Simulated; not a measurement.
Consider PbI₂ in the CdI2 type structure (space group P-3m1, No. 164).

```xyz
3
Lattice="4.5599 0.0000 0.0000 -2.2800 3.9490 0.0000 0.0000 0.0000 7.0539" Properties=species:S:1:pos:R:3 pbc="T T T"
Pb     0.0000     0.0000     0.0000
I      0.0000     2.6327     1.8814
I      2.2800     1.3163     5.1725
```

The values are results of r2SCAN+rVV10, without spin-orbit coupling, not measurements.

For the base:

The electron mass comes out as 1.3 mₑ along k, 0.24 mₑ across (at A).

Modification: every lattice vector is shortened by 2.47 %; the atoms relax in the strained cell.

Question: Estimate the effect on the mean gap deformation potential ΔEg/Δln V.

Answer: The mean gap deformation potential ΔEg/Δln V amounts to +1.8 eV.

Question: Predict the new largest internal atomic displacement.

Answer: The largest internal atomic displacement amounts to 0.077 Å.

Question: How does this affect the electron mass?

Answer: The electron mass goes from 1.3 mₑ along k, 0.24 mₑ across (at A) to 0.96 mₑ along k, 0.23 mₑ across (at A).

With I and Pb present, leaving out spin-orbit coupling can change the band edges. Masses are band curvatures over ±0.01 Å⁻¹ around the edge. Along k means along the line from Γ to the band edge. Stability against distortions was not tested.
